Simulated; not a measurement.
Start from InP in the zinc blende structure (space group F-43m, No. 216; a = 5.878 Å). Axes: x, y, z lie along the cube axes.

The values are results of PBEsol, no spin-orbit coupling, not measurements.

For the base:

```
Item                                        Result
-----------------------------  -------------------
Shortest interatomic distance              2.545 Å
Pressure                                  0.00 GPa
Valence-band top at Γ          0.00, 0.00, 0.00 eV
Gap character                          direct at Γ
```

The change: the cell is compressed by 1.50 % along z with no lateral relaxation; the atoms relax in the strained cell.

Q: What happens to the shortest interatomic distance?

A: The shortest interatomic distance decreases by 0.0127 Å (2.545 Å → 2.533 Å).

Q: What does the calculation give for the pressure after the change?

A: The pressure (mean of the normal stresses, compression positive) goes from zero to 1.04 GPa.

Q: Predict the new valence-band top at Γ.

A: The valence-band top at Γ (three highest levels, from the VBM) changes from 0.00, 0.00, 0.00 eV to 0.00, -0.07, -0.07 eV.

Q: Estimate the effect on the gap character.

A: The gap character stays direct at Γ.

No phonon test of stability was made. Labels are those of the standard path for the cell's own space group.
